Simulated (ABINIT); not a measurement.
# σyy against uniaxial strain in antifluorite Be2C (space group 225): C12 (ABINIT, PBEsol)

```xyz
3
Lattice="0.0000 2.1582 2.1582 2.1258 0.0000 2.1582 2.1258 2.1582 0.0000" Properties=species:S:1:pos:R:3 pbc="T T T"
Be     1.0629     1.0791     1.0791
Be     3.1887     3.2373     3.2373
C      0.0000     0.0000     0.0000
```

Method: PBEsol, norm-conserving pseudopotentials (PseudoDojo nc-sr-04 PBEsol standard) (plane waves; ABINIT). Settings: pseudos = [Be.upf, C.upf]; ecut = 114 Ry; occopt = 3; tsmear = 0.00036749 Ha; ngkpt = 16 16 16; nshiftk = 1; shiftk = 0 0 0; potentials = PseudoDojo nc-sr-04 PBEsol standard; nband = 11; kptopt = 1; nstep = 80; tolvrs = 1e-11. The cell above is the first row's. The rows stretch one cube axis (x) by the strain ε and hold the other two. Stress is positive in tension. In all rows fractional positions and the k mesh are held.

```
ε (%)  σyy (GPa)
-----  ---------
-1.5           ?
-1.0      -0.196
-0.5      -0.084
0.0        0.017
0.5        0.106
1.0        0.184
1.5        0.251
2.0        0.307
```

Fit σyy against ε with a parabola, and predict the withheld value at ε = -1.5.

Least squares gives σyy = 0.0166 + 0.19005·ε - 0.02248·ε². Residuals (row less fit): -0.0001, 0.0000, 0.0004, 0.0000, -0.0002, -0.0001, 0.0002; standard error 0.0003 (degrees of freedom: 4). The slope at ε = 0, 0.19005 GPa per cent, gives C12 ≈ 100 × 0.19005 = 19 GPa, for the static lattice. At the withheld row, σyy = 0.0166 + 0.19005 × (-1.5) - 0.02248 × (-1.5)² = -0.3191 GPa. The calculation gives -0.321 GPa, 0.0019 GPa below the prediction (0.3 % of the range of σyy in the table). The row lies outside the fitted rows, so this is an extrapolation.

Carrying the step between the two nearest rows on in a straight line would have given -0.308, off by 0.013; series whose last step already gives the withheld value aren't shown. The reference cell has the volume at which an earlier scan in this program and functional put its minimum by a fit. The runs keep the symmetry of the cell, so they don't test it for distortions. The unstrained cell stands at a pressure of -0.02 GPa, and the constants belong to that pressure. By symmetry this strain leaves no force on the atoms; the largest in the rows is 0.000 eV/Å. Cutoffs and mesh are single choices, not tested for convergence of this quantity. Series with a scatter that would blur these digits, or in which a gap closes, are not shown. Strain series were run only where this level's volume lies within 10 % of a first guess from the measured size.
